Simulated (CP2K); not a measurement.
Worked example: self-consistent single point of HgS (P1, 6 atoms in the cell) in CP2K.

Level of theory: PBE, GPW, DZVP-MOLOPT-SR-GTH basis, GTH-PBE potentials (GTH_POTENTIALS) (CP2K).

The change in words: atoms moved at random. Reference geometry:
```yaml
crystal:
  lattice:
    - [4.43071, 0.00000, 0.00000]
    - [-2.21536, 3.83711, 0.00000]
    - [0.00000, 0.00000, 9.74559]
  atoms:
    - { symbol: Hg, position: [0.24155, 0.00000, 0.66667] }
    - { symbol: Hg, position: [0.00000, 0.24155, 0.33333] }
    - { symbol: Hg, position: [0.75845, 0.75845, 0.00000] }
    - { symbol: S, position: [0.54349, 0.00000, 0.16667] }
    - { symbol: S, position: [0.00000, 0.54349, 0.83333] }
    - { symbol: S, position: [0.45651, 0.45651, 0.50000] }
```

Reference input (self-consistent single point, DFT PBE, GPW, DZVP-MOLOPT-SR-GTH basis, GTH-PBE potentials (GTH_POTENTIALS)): CUTOFF = 500 Ry; REL_CUTOFF = 60 Ry; KPOINTS/SCHEME = MONKHORST-PACK 5 5 2; GAMMA_CENTERED = T; XC_FUNCTIONAL = PBE; Hg/BASIS_SET = DZVP-MOLOPT-SR-GTH-q12; Hg/POTENTIAL = GTH-PBE-q12; S/BASIS_SET = DZVP-MOLOPT-SR-GTH-q6; S/POTENTIAL = GTH-PBE-q6; METHOD = GPW; EPS_DEFAULT = 1e-10; NGRIDS = 5. This run's input differs from it in these lines:

```diff
@@ -67,8 +67,8 @@
       SCALED
-      Hg       0.24155000     0.00000000     0.66666700
-      Hg       0.00000000     0.24155000     0.33333300
-      Hg       0.75845000     0.75845000     0.00000000
-      S        0.54349000     0.00000000     0.16666700
-      S        0.00000000     0.54349000     0.83333300
-      S        0.45651000     0.45651000     0.50000000
+      Hg       0.25041600     0.01454200     0.66715700
+      Hg      -0.00979300     0.23183700     0.33552500
+      Hg       0.76381200     0.75751600    -0.00157400
+      S        0.55535500    -0.00570300     0.16389900
+      S       -0.00877200     0.54532300     0.83543900
+      S        0.44898100     0.45648500     0.49955300
     &END COORD
```

The program printed (abridged):

```
 SCF WAVEFUNCTION OPTIMIZATION

  Step     Update method      Time    Convergence         Total energy    Change
     1 NoMix/Diag. 0.40E+00      -     0.96331036      -154.1924417910 -1.54E+02
     2 Broy./Diag. 0.40E+00      -     0.04375307      -154.9686329960 -7.76E-01
     3 Broy./Diag. 0.40E+00      -     0.08161541      -154.4499849739  5.19E-01
     4 Broy./Diag. 0.40E+00      -     0.00992168      -154.1592869987  2.91E-01
     5 Broy./Diag. 0.40E+00      -     0.00526662      -154.1191946561  4.01E-02
     6 Broy./Diag. 0.40E+00      -     0.00233062      -154.0712539418  4.79E-02
   [... 6 lines left out ...]
    13 Broy./Diag. 0.40E+00      -     0.00000832      -154.0310780460 -2.64E-04
    14 Broy./Diag. 0.40E+00      -     0.00000619      -154.0311773846 -9.93E-05
    15 Broy./Diag. 0.40E+00      -     0.00000243      -154.0312412990 -6.39E-05
    16 Broy./Diag. 0.40E+00      -     0.00000047      -154.0312508340 -9.54E-06
  *** SCF run converged in    16 steps ***

  Overlap energy of the core charge distribution:               0.00000003034223
  Self energy of the core charge distribution:               -286.33681871784626
  Core Hamiltonian energy:                                     81.75963361952716
  Hartree energy:                                              75.08651455113795
  Exchange-correlation energy:                                -24.54058031720506

  Total energy:                                              -154.03125083404399

                     Mulliken Population Analysis

 #  Atom  Element  Kind  Atomic population                           Net charge
       1     Hg       1         12.138475                             -0.138475
       2     Hg       1         12.153959                             -0.153959
   [... lines left out ...]

 STRESS| Analytical stress tensor [bar]
 STRESS|                        x                   y                   z
 STRESS|      x        1.65747226764E+04  -4.74864385187E+03  -7.04828685159E+03
 STRESS|      y       -4.74864385187E+03   6.45871845986E+03   7.49932601495E+03
 STRESS|      z       -7.04828685159E+03   7.49932601495E+03   1.73898154432E+04
 STRESS| 1/3 Trace                                             1.34744188598E+04
```

The run converged in 16 iterations. Against the reference run the free energy goes up by 10.7 meV/atom, the pressure goes from 0.22 to 1.35 GPa, the largest force goes from 0.054 to 0.974 eV/Å and the gap on the mesh goes from 1.719 to 1.778 eV.

The starting cell comes from a database of computed structures (which also holds hypothetical and non-ambient phases and stackings), without a prior relaxation at this level. For this run, on top of that: atoms moved at random. Spin-orbit coupling is off. Values carry the incompleteness of an atom-centred basis. The negative Mulliken charges on Hg are an artefact of how that analysis shares out overlapping basis functions: sulphur is the more electronegative element, so they don't show the direction of charge transfer.

Cost on one core of a shared machine: roughly 40 s.
